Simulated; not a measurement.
The starting structures come from a database of crystals and need not be the phases stable at ambient conditions.

 Where the default PAW files enter, the runs use the earlier of the program's two default sets.

Evanescent states of MgO (P6_3mc, wurtzite, not sure to be the ambient phase, 4 atoms a cell, 11.8 Å³ an atom) along the normal of (111)

These are r2SCAN (plane waves, PAW) values and carry that method's errors.

The gap is the functional's own. No spin-orbit coupling. Mid-gap values are interpolated on the energy grid.

Energies count from the valence-band top; κ is the least over a 6×6 mesh across the current.

| E (eV) | κ (1/Å) | where |
|---|---|---|
| 0.10 | 0.195 | Γ |
| 0.30 | 0.253 | Γ |
| 0.50 | 0.282 | Γ |
| 0.70 | 0.303 | Γ |
| 0.90 | 0.317 | Γ |
| 1.10 | (withheld) | Γ |
| 1.30 | (withheld) | Γ |
| 1.50 | (withheld) | Γ |
| 1.70 | (withheld) | Γ |
| 1.90 | (withheld) | Γ |
| 2.10 | (withheld) | Γ |
| 2.30 | (withheld) | Γ |
| 2.50 | (withheld) | Γ |
| 2.70 | (withheld) | Γ |
| 2.90 | (withheld) | Γ |
| 3.10 | (withheld) | Γ |
| 3.30 | 0.259 | Γ |
| 3.50 | 0.232 | Γ |
| 3.70 | 0.197 | Γ |
| 3.90 | 0.150 | Γ |
| 4.10 | 0.069 | Γ |

**Question.** Fill in the missing entries.

**Answer.** 
- 1.10, κ (1/Å): 0.328
- 1.30, κ (1/Å): 0.335
- 1.50, κ (1/Å): 0.340
- 1.70, κ (1/Å): 0.341
- 1.90, κ (1/Å): 0.341
- 2.10, κ (1/Å): 0.337
- 2.30, κ (1/Å): 0.331
- 2.50, κ (1/Å): 0.323
- 2.70, κ (1/Å): 0.312
- 2.90, κ (1/Å): 0.298
- 3.10, κ (1/Å): 0.280
